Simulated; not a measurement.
Start of a relaxation of (Hf,Si)O2 alloy cell Hf15O32Si (polar orthorhombic (Pca2_1) start), prepared with a machine-learned potential:

```
CELL_PARAMETERS angstrom
      5.28144     0.00356     0.02666
      0.00680    10.04581     0.10598
      0.05118     0.10636    10.14575
ATOMIC_POSITIONS crystal
  Hf 0.53483 0.36404 0.12819
  Hf 0.52886 0.37089 0.63612
  Si 0.56311 0.89771 0.16595
  Hf 0.53442 0.86413 0.62715
  Hf 0.97011 0.37526 0.38131
  Hf 0.96764 0.36057 0.87977
  Hf 0.97844 0.87199 0.38125
  Hf 0.94561 0.85629 0.88115
  Hf 0.46552 0.14433 0.38774
  Hf 0.46413 0.12240 0.88723
  Hf 0.47528 0.64119 0.36913
  Hf 0.46302 0.63310 0.88279
  Hf 0.02611 0.12519 0.13765
  Hf 0.03219 0.13081 0.63727
  Hf 0.01417 0.63148 0.12062
  Hf 0.04078 0.63201 0.62550
  O  0.86561 0.46064 0.05250
  O  0.86412 0.46924 0.55595
  O  0.83565 0.95570 0.07421
  O  0.86718 0.96873 0.55595
  O  0.64863 0.47866 0.29609
  O  0.63527 0.46275 0.80942
  O  0.63750 0.97924 0.30668
  O  0.62656 0.96285 0.80488
  O  0.13677 0.04209 0.31626
  O  0.12570 0.02873 0.81882
  O  0.13509 0.55026 0.30741
  O  0.14036 0.52153 0.79503
  O  0.37125 0.00685 0.07547
  O  0.36451 0.03389 0.56067
  O  0.35235 0.52230 0.05354
  O  0.36914 0.53369 0.54788
  O  0.27225 0.27734 0.25945
  O  0.27608 0.25967 0.75922
  O  0.32379 0.79039 0.23223
  O  0.27007 0.76479 0.74515
  O  0.22369 0.25102 0.00948
  O  0.22122 0.27005 0.50906
  O  0.19241 0.74576 0.98570
  O  0.23945 0.77077 0.49338
  O  0.72314 0.22268 0.00876
  O  0.72311 0.23852 0.50749
  O  0.71481 0.72306 0.99999
  O  0.73499 0.73460 0.49596
  O  0.77733 0.23746 0.25822
  O  0.77143 0.22858 0.75762
  O  0.78432 0.75778 0.24348
  O  0.77200 0.72900 0.74723
```

The numbers are results of PBE (plane waves to 420 eV, PAW), not measurements. No spin–orbit coupling. Its k-point mesh 4×2×2, Fermi–Dirac width 0.01 eV.

Held fixed: nothing of the cell; free forces relaxed under 0.03 eV/Å.

What does it relax into, and how much energy is released?

The energy falls by 0.660 eV, and the end has space group P1.

```
CELL_PARAMETERS angstrom
      5.31365    -0.00555     0.10227
     -0.00869    10.09832     0.04099
      0.19670     0.04128    10.12925
ATOMIC_POSITIONS crystal
  Hf 0.54544 0.36285 0.13059
  Hf 0.52883 0.37739 0.63983
  Si 0.55531 0.88851 0.14038
  Hf 0.53677 0.86419 0.62606
  Hf 0.97352 0.36451 0.38765
  Hf 0.97080 0.36232 0.87668
  Hf 0.98351 0.86754 0.37037
  Hf 0.93246 0.86387 0.88648
  Hf 0.47229 0.13479 0.38498
  Hf 0.46800 0.12857 0.88302
  Hf 0.49082 0.64371 0.36790
  Hf 0.44306 0.63897 0.88488
  Hf 0.03766 0.12640 0.13553
  Hf 0.02936 0.12484 0.63777
  Hf 0.03706 0.61208 0.14450
  Hf 0.04367 0.63465 0.62642
  O  0.87531 0.46197 0.05199
  O  0.87108 0.46880 0.56093
  O  0.85222 0.96191 0.07143
  O  0.86395 0.96982 0.54547
  O  0.67481 0.47844 0.29615
  O  0.63823 0.46691 0.81600
  O  0.62981 0.96661 0.29399
  O  0.63849 0.97259 0.79359
  O  0.13654 0.04111 0.31407
  O  0.12867 0.03046 0.81965
  O  0.16479 0.53713 0.31956
  O  0.15143 0.52280 0.79349
  O  0.37328 0.01236 0.06927
  O  0.36427 0.02996 0.55979
  O  0.37752 0.52853 0.06259
  O  0.38034 0.53886 0.55202
  O  0.28329 0.27274 0.26130
  O  0.27566 0.26057 0.75866
  O  0.31510 0.78346 0.22955
  O  0.26170 0.77155 0.74875
  O  0.23106 0.25958 0.00939
  O  0.21539 0.26342 0.51115
  O  0.11370 0.72186 0.98421
  O  0.24091 0.77164 0.49164
  O  0.72964 0.22387 0.00721
  O  0.71247 0.24028 0.50736
  O  0.60179 0.78156 0.00561
  O  0.74381 0.73237 0.49863
  O  0.78148 0.23316 0.25816
  O  0.77159 0.23277 0.75663
  O  0.79263 0.74066 0.24339
  O  0.76048 0.72707 0.75734
```
